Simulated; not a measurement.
An input (PBE, scalar-relativistic without spin-orbit coupling):

Input:
```yaml
crystal:
  lattice:
    - [4.0506164575, 0, 0]
    - [0, 5.7284367302, 0]
    - [0, 0, 21.0759246863]
  atoms:
    - { symbol: As, position: [0.75, 0.5, 0.3558562726] }
    - { symbol: Al, position: [0.25, 0.25, 0.3558562726] }
    - { symbol: As, position: [1.25, 1, 0.4519520909] }
    - { symbol: Al, position: [0.75, 0.75, 0.4519520909] }
    - { symbol: As, position: [1.75, 1.5, 0.5480479091] }
    - { symbol: Al, position: [1.25, 1.25, 0.5480479091] }
    - { symbol: As, position: [2.25, 2, 0.6441437274] }
    - { symbol: Al, position: [1.75, 1.75, 0.6441437274] }
basis: { ecutwfc: 420, ecutrho_ratio: 4, xc_grid: 2, fft_grid_basis: typed }
kpoints: { mp_grid: { grid: [8, 6, 1] } }
hamiltonian:
  xc: pbe
  dispersion: none
  pseudopotentials: { kind: paw }
scf: { occupations: { method: fermi_dirac, width: 0.05 }, convergence: { dr2_threshold: 0.0000000008 } }
relax: { f_tol: 0.01, max_steps: 50 }
output: { forces: true, stress: true }
checkpoint: { write: state.ck, write_every: 1000 }
```

Which symmetry and how many k-points will the program report, and about how many plane waves at Γ?

Space group Pmn21 (ITA 31) with 4 operations, k-points 20 of 48, and 9589 plane waves at Γ.

No phonon test of stability was made. The cell was made from AlAs in the zinc blende structure (space group F-43m, No. 216) by this change: a free-standing slab of 4 layers (8 atoms, 2 a layer) is cut normal to [110], with 15 Å of vacuum and the in-plane cell held at bulk.
